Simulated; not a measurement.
**Response to strain in Cs2AgBiBr6**

Base system: Cs$_{2}$AgBiBr$_{6}$ (space group Fm-3m, No. 225; a = 10.996 Å). Axes: x, y, z lie along the cube axes.

Strains are applied to the cell and any free atomic positions relax.

The values are results of Kohn–Sham DFT with the LDA functional, run with PAW and 420 eV plane waves, spin-orbit coupling left out, not measurements.

```json
[
 {"variant": "base", "gap character": "–", "band gap": "0.94 eV", "smallest direct gap": "2.20 eV"},
 {"variant": "tensor shear ε_xy = +0.80 %", "gap character": "indirect, T → R", "band gap": "0.93 eV", "smallest direct gap": "2.18 eV"},
 {"variant": "tensor shear ε_xy = +2.00 %", "gap character": "indirect, X → R", "band gap": "(withheld)", "smallest direct gap": "2.13 eV"},
 {"variant": "tensor shear ε_xy = +0.40 %", "gap character": "indirect, T → R", "band gap": "0.94 eV", "smallest direct gap": "2.19 eV"},
 {"variant": "tensor shear ε_xy = +1.60 %", "gap character": "indirect, X → R", "band gap": "0.92 eV", "smallest direct gap": "(withheld)"},
 {"variant": "tensor shear ε_xy = +1.20 %", "gap character": "indirect, T → R", "band gap": "0.92 eV", "smallest direct gap": "(withheld)"}
]
```

**Question.** Complete the table.

**Answer.** 
- tensor shear ε_xy = +2.00 %, band gap: 0.91 eV
- tensor shear ε_xy = +1.60 %, smallest direct gap: 2.14 eV
- tensor shear ε_xy = +1.20 %, smallest direct gap: 2.15 eV

With Bi present, leaving out spin-orbit coupling can change the band edges. Whether these cells are dynamically stable was not tested. Labels are those of the standard path for the cell's own space group.
